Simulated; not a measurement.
## A constructed model of the (110) surface of bcc W, a pseudomorphic layer of Ni in the host's stacking (bottom of the slab: a bare face, its two planes held)

Level of theory: PBE (plane waves to 420 eV, PAW).

Set-up: 7 atoms, 13.8 Å thick at the start with caps and adatoms (thin: gaps and levels are the slab's own); mesh 14x14x1; 0.1 eV smearing; dipole correction on; 2 atoms held, the rest relaxed; symmetry of the start imposed; spin-polarised, no spin-orbit, no U. The starting moment vanished. It is one candidate, not shown to be the stable structure of the face.

- work function of the top face = 4.30 eV
- energy released by relaxation = 0.90 eV
- magnetic moment of the cell = 0.00 μB
- cost = very roughly 10 core-minutes
